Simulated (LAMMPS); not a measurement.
Quenches at 1e+12 K/s across the composition of Ag (fcc) with a share x of Ag sites Pd; each row starts from its own melt temperature.

Model: classical MD, pair style eam, the elements' _u3.eam files (universal-3 set of Foiles, Baskes and Daw); code LAMMPS.

```csv
x,density,state
0.25,10.7 g/cm³ (one sample),crystallised
0.5,11.1 g/cm³ (one sample),crystallised
0.75,11.5 g/cm³ (one sample),crystallised
```

Caution: the cell keeps the atom count and shape of the starting crystal, which eases freezing.
